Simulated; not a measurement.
A calculation on InSb (Cmcm, No. 63, 12 atoms in the cell; start mp-20253; a measured phase of this formula has another space group) returned equilibrium volume per atom 29.18 Å³/atom, cohesive energy 2.51 eV/atom, formation enthalpy -0.009 eV/atom.

Q: Which level of theory produced these numbers?
A. PBE-D3(BJ)
B. r²SCAN
C. PBE
D. LDA

A: C, PBE

The others give: r²SCAN 28.80 Å³/atom, 2.54 eV/atom, -0.066 eV/atom; PBE-D3(BJ) 27.38 Å³/atom, 2.92 eV/atom, -0.016 eV/atom; LDA 26.41 Å³/atom, 3.39 eV/atom, -0.025 eV/atom.

Unless a cell is named, each level is at its own relaxed cell (LDA 26.41, PBE 29.18, PBE-D3(BJ) 27.38, r²SCAN 28.80 Å³/atom).

Caveats: the relaxation could not lower the start's symmetry, so the cell can be a saddle point above a distorted one (r²SCAN, PBE-D3(BJ), LDA, PBE). The program's density-functional and Hartree–Fock values are scalar-relativistic unless marked +SOC, with PAW data made under PBE.

A start named mp-… is a Materials Project structure, which need not be a measured phase.
